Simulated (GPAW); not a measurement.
**Short convergence ladders for a (111) slab of Sr (cut from a parent of space group no. 225; 3 atoms in the cell)**

```xyz
3
Lattice="4.2863 0.0000 0.0000 2.1432 3.7121 0.0000 0.0000 0.0000 20.9995" Properties=species:S:1:pos:R:3 pbc="T T T"
Sr     0.0000     0.0000     7.0000
Sr     2.1432     1.2374    10.4997
Sr     4.2863     2.4747    13.9995
```

Base method: PBE, GPAW PAW datasets PBE (gpaw-data 1.0.1) (plane waves; GPAW).

Base settings: mode = pw; ecut = 600 eV; xc = PBE; kpts = 4 4 1; mesh shift (steps) = 0 0 0; occupations.name = fermi-dirac; occupations.width = 0.1 eV; nbands = -7; convergence.density = 1e-05 e/electron; symmetry.symmorphic = false.

The count of work is k-points × plane waves × bands × iterations; it is no time. Core times come from one kind of shared machine, to one figure; runs under 30 s give none.

**The vacuum**

The mesh stays at the base's, so the ladder's end is converged at best in this setting alone.

Only quantities that move along the ladder and can be compared are tabulated.

| vacuum between outermost atoms (Å) | free energy less the last step's (meV/atom) | largest difference of a force vector from the last step's (eV/Å) | count of work / last | core time / last (rough) |
|---|---|---|---|---|
| 3.0 | -206.65 | 0.611 | 0.19 | – |
| 4.0 | -243.24 | 0.305 | 0.21 | – |
| 5.0 | -134.85 | 0.286 | 0.31 | – |
| 6.0 | -56.03 | 0.122 | 0.36 | – |
| 7.0 | -16.72 | 0.025 | 0.31 | 0.5 |
| 8.0 | -2.18 | 0.009 | 0.43 | 0.6 |
| 10.0 | 0.84 | 0.006 | 0.53 | 0.8 |
| 12.0 | 0.30 | 0.001 | 0.48 | 0.6 |
| 14.0 | 0.08 | 0.000 | 0.60 | 0.8 |
| 17.0 | 0.02 | 0.000 | 0.65 | 0.6 |
| 20.0 | 0.03 | 0.000 | 0.66 | 0.8 |
| 25.0 | 0.02 | 0.000 | 0.84 | 1.0 |
| 30.0 | 0.00 | 0.000 | 1.0 | 1 |

Smallest vacuum between outermost atoms (Å) that holds the forces within 0.005 eV/Å of the last step, with all finer ones: 12.0; the step before is off by 0.006 eV/Å.

Smallest vacuum between outermost atoms (Å) that holds the free energy within 1 meV/atom of the last step, with all finer ones: 10.0; the step before is off by 2.2 meV/atom.

**The k-point mesh**

Only quantities that move along the ladder and can be compared are tabulated.

```tsv
kpts	free energy less the last step's (meV/atom)	largest difference of a force vector from the last step's (eV/Å)	count of work / last	core time / last (rough)
2 2 1	45.04	0.294	0.033	–
3 3 1	37.98	0.047	0.036	–
4 4 1	-9.99	0.035	0.081	0.09
5 5 1	2.37	0.026	0.074	0.07
6 6 1	3.27	0.003	0.13	0.1
7 7 1	-0.67	0.011	0.12	0.1
8 8 1	-1.18	0.007	0.20	0.2
9 9 1	0.96	0.000	0.21	0.2
10 10 1	-0.22	0.003	0.28	0.3
12 12 1	0.10	0.001	0.29	0.3
14 14 1	-0.14	0.000	0.44	0.4
17 17 1	-0.01	0.001	0.63	0.7
19 19 1	-0.01	0.001	0.69	0.9
23 23 1	0.00	0.000	1.0	1
```

Coarsest kpts that holds the forces within 0.01 eV/Å of the last step, with all finer ones: 8 8 1, at 0.20 of the last step's count of work and about 0.2 of the last step's time; the step before is off by 0.011 eV/Å.

Coarsest kpts that holds the free energy within 2 meV/atom of the last step, with all finer ones: 7 7 1, at 0.12 of the last step's count of work and about 0.1 of the last step's time; the step before is off by 3.3 meV/atom.

**The plane-wave cutoff**

The mesh stays at the base's, so the ladder's end is converged at best in this setting alone.

Only quantities that move along the ladder and can be compared are tabulated.

| ecut | free energy less the last step's (meV/atom) | count of work / last | core time / last (rough) |
|---|---|---|---|
| 300 eV | 47.73 | 0.11 | – |
| 360 eV | 26.79 | 0.11 | 0.1 |
| 420 eV | 15.32 | 0.15 | – |
| 510 eV | 4.76 | 0.20 | 0.2 |
| 600 eV | 0.80 | 0.29 | 0.2 |
| 720 eV | -0.10 | 0.31 | 0.2 |
| 900 eV | -0.06 | 0.59 | 0.5 |
| 1200 eV | 0.00 | 1.0 | 1 |

Coarsest ecut that holds the free energy within 2 meV/atom of the last step, with all finer ones: 600 eV, at 0.29 of the last step's count of work and about 0.2 of the last step's time; the step before is off by 4.8 meV/atom.

On the base run: the starting cell has typed, rounded lattice constants, without a prior relaxation at this level. The slab is cut from that crystal, and its faces are unrelaxed. Its lattice was rescaled by up to half a per cent. Without a gap this mesh is coarse (it stands for a supercell whose shortest in-plane vector is 17 Å).
